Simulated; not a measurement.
# Si (diamond structure), cut as sphere centred on a bond, 38 atoms under the ending, 1.14 nm across, dimers on {100} faces, Cl-ended

The numbers are results of PBE (plane waves to 420 eV, PAW), not measurements.

k-points: zone centre alone; occupations: Fermi-Dirac, 0.020 eV; spin polarisation not allowed. Scalar-relativistic, no spin-orbit coupling.

 The relaxation kept the symmetry of its start, so a lower minimum of less symmetry isn't excluded.

Levels round the gap, from the highest filled one. The participation number counts the atoms that a level spreads over, the last column its weight on the outer atoms and the ending.

```
level              E (eV)  participation number  weight
-----------------  ------  --------------------  ------
filled, level 174   -0.20                    39    0.97
filled, level 175   -0.20                    39    0.97
filled, level 176   -0.15                    41    0.77
filled, level 177   -0.15                    41    0.77
filled, level 178   -0.11                    40    0.83
filled, level 179   -0.05                    48    0.77
filled, level 180   -0.05                    48    0.77
filled, level 181    0.00                    39    0.82
empty, level 182     1.91                    33    0.78
empty, level 183     1.97                    43    0.69
empty, level 184     2.37                    46    0.85
empty, level 185     2.48                    50    0.87
empty, level 186     2.48                    50    0.87
empty, level 187     2.52                    45    0.74
empty, level 188     2.52                    45    0.74
empty, level 189     2.59                    52    0.86
```
